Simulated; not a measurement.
Level of theory: PBE (plane waves to 420 eV, PAW).

Plane-averaged electrostatic potential energy along the normal, in eV from the Fermi level, for OH on the 1x1 (0001) surface of hexagonal WC (cut with top plane W), one in a 2x2 cell, started at the site 'over C at depth 1.4 Å':

```
z (Å)  V (eV)
-----  ------
5.54     4.88
5.83     4.88
6.12     4.87
6.42     4.86
6.71     4.84
7.00     4.80
7.29     4.71
7.58     4.53
7.88     4.16
8.17     3.42
8.46     1.96
8.75    -0.94
9.04    -6.99
9.33   -14.81
9.62   -20.10
9.92   -20.33
10.21  -15.71
10.50   -9.56
10.79   -8.33
11.08  -10.05
11.38   -8.60
11.67   -6.97
11.96  -11.64
12.25  -18.29
12.54  -21.49
12.83  -19.43
13.12  -13.23
13.42   -7.45
13.71   -7.99
14.00   -9.85
14.29   -8.19
14.58   -7.65
14.88  -13.35
15.17  -19.51
15.46  -21.52
15.75  -18.28
16.04  -11.62
16.33   -6.94
16.62   -8.63
16.92  -10.26
17.21   -8.67
17.50   -9.90
17.79  -16.07
18.08  -20.75
18.38  -20.67
18.67  -15.60
18.96   -8.21
19.25   -3.18
19.54   -0.96
19.83    0.67
20.12    2.06
20.42    2.18
20.71    2.23
21.00    2.66
21.29    2.78
21.58    2.83
21.88    2.85
22.17    2.87
22.46    2.87
22.75    2.88
23.04    2.88
23.33    2.88
23.62    2.88
23.92    2.88
24.21    2.88
24.50    2.88
24.79    2.88
```

Slab: 30 atoms, 8.4 Å thick at the start under the adsorbate (thin: gaps and levels are the slab's own); k 6x6x1, smearing 0.1 eV, dipole-corrected; 12 atoms held, the rest relaxed; no symmetry held; no spin, no spin-orbit, no U, no dispersion correction. At the end it is bonded to 3 W. In PBE it is, or lies within 0.03 eV of, the lowest of the starts that converged.

Q: The surface cell has an area of 29.58 Å². What dipole along the normal does the step between the two vacuum levels imply?

A: the top vacuum level lies 2.00 eV below the bottom one; p = −ε₀ A ΔV (ε₀ = 0.005526 e/(V·Å)) gives 0.33 e·Å a cell.
